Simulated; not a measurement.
Surface energy of the (111) surface of zinc-blende CdSe in its 1x1 cell (cut with top plane Cd, bottom plane Se), relaxed from an ideal cut (the real face may reconstruct), with unlike faces, outermost plane spacing 0.89 Å in the ideal cut, from a spin-polarised start, worked from total energies, which count from the potentials' own zero.

Level of theory: PBE (plane waves to 420 eV, PAW).

Model: 8-atom slab, Cd4Se4, 11.6 Å thick at the start, 7x7x1 mesh, Fermi-Dirac 0.025 eV, dipole correction, all atoms relaxed; symmetry of the start imposed; spin-polarised from one start with parallel moments (other orders not tried), no spin-orbit, no U. The slab shows no gap over 0.04 eV on its mesh. The starting moment vanished.

| quantity | value |
|---|---|
| slab, Cd4Se4 | -54897.7624 eV |
| bulk cell, CdSe, on the slab's in-plane mesh | -13724.7952 eV |
| area of one face | 16.623 Å² |

**Question.** What surface energy follows, as the mean over the slab's two faces?

**Answer.** the slab holds N = 4 bulk cells, so E(slab) − N·E(bulk) = 1.418 eV. Divided by 2A = 33.25 Å² this is 42.7 meV/Å², and with 1 eV/Å² = 16.02 J/m², γ = 0.68 J/m².
